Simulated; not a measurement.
An input (PBEsol, PAW, cutoff 420 eV, scalar-relativistic without spin-orbit coupling, earlier PAW set):

Input:
```yaml
crystal:
  lattice:
    - [3.1136457453, 0, 0]
    - [-1.5568228727, 2.6964963139, 0]
    - [0, 0, 4.9830686648]
  atoms:
    - { symbol: Al, position: [0.3333333333, 0.6666666667, 0.9963993199] }
    - { symbol: Al, position: [0.6666666667, 0.3333333333, 0.4963993199] }
    - { symbol: N, position: [0.3333333333, 0.6666666667, 0.3784006801] }
    - { symbol: N, position: [0.6666666667, 0.3333333333, 0.8784006801] }
basis: { ecutwfc: 420, ecutrho_ratio: 4, xc_grid: 2, fft_grid_basis: typed }
kpoints: { mp_grid: { grid: [12, 12, 7] } }
hamiltonian:
  xc: pbesol
  dispersion: none
  pseudopotentials: { paw: { folder: ./paw }, kind: paw }
scf: { occupations: { method: fermi_dirac, width: 0.05 }, convergence: { dr2_threshold: 0.0000000004 } }
output: { forces: true, stress: true }
checkpoint: { write: state.ck, write_every: 1000 }
```

Problem. Which symmetry and how many k-points will the program report, and about how many plane waves at Γ?

Solution. Space group P63mc (ITA 186) with 12 operations, k-points 76 of 1008, and 809 plane waves at Γ.

No phonon test of stability was made. The cell was made from AlAs by this change: As → N.
